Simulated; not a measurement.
**Pressure series in PbS**

Consider PbS in the rock salt structure (space group Fm-3m, No. 225; a = 5.975 Å).

Cell and atoms are relaxed at each pressure.

Computed with r2SCAN (PAW, scalar-relativistic without spin-orbit coupling).

| case | band gap | density | shortest interatomic distance |
|---|---|---|---|
| base | 0.69 eV | 7.45 g/cm³ | 2.987 Å |
| pressure −2 GPa | 0.82 eV | 7.18 g/cm³ | 3.025 Å |
| pressure −1 GPa | 0.76 eV | 7.32 g/cm³ | 3.005 Å |
| pressure 0.9 GPa | 0.64 eV | 7.56 g/cm³ | 2.973 Å |
| pressure 2.1 GPa | 0.56 eV | 7.71 g/cm³ | 2.954 Å |
| pressure 4.5 GPa | 0.42 eV | 7.97 g/cm³ | 2.921 Å |
| pressure 9 GPa | 0.16 eV | 8.41 g/cm³ | 2.870 Å |
| pressure 22.5 GPa | zero | 9.45 g/cm³ | 2.760 Å |

With Pb present, leaving out spin-orbit coupling can change the band edges. Load acts through the strain it causes; cell and atoms are relaxed under it. Whether these cells are dynamically stable was not tested. No other phases were tried under pressure. The final runs are not spin-polarised. Gaps under 0.05 eV, about the width of the smearing, are given as zero. A zero or small gap of PbS under pressure 9 GPa and PbS under pressure 22.5 GPa can be the functional's error rather than a property of the material.
